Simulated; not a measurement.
Start of a relaxation of zinc blende HgSe, (110) cell, strained to CdS (held in plane at the lattice of CdS):

```xyz
4
Lattice="4.1902 0.0000 0.0000 0.0000 5.9253 0.0000 0.0000 0.0000 4.5980" Properties=species:S:1:pos:R:3 pbc="T T T"
Hg     0.0000     0.0000     0.0000
Se     2.0951     1.4813     0.0000
Hg     2.0951     2.9626     2.2990
Se     0.0000     4.4440     2.2990
```

Method: PBE (plane waves to 420 eV, PAW). Spin–orbit coupling is left out. Its k-point mesh 7×5×7, Fermi–Dirac width 0.01 eV.

Held fixed: cell quantities a, b, angles; free forces relaxed under 0.01 eV/Å.

Problem. What does it relax into, and how much energy is released?

Solution. The energy falls by 0.083 eV, and the end has space group Imm2, which the start had and the run cannot lower.

```xyz
4
Lattice="4.1902 0.0000 0.0000 0.0000 5.9253 0.0000 0.0000 0.0000 4.6637" Properties=species:S:1:pos:R:3 pbc="T T T"
Hg     0.0000    -0.0824     0.0000
Se     2.0951     1.5637     0.0000
Hg     2.0951     2.8803     2.3319
Se     0.0000     4.5263     2.3319
```
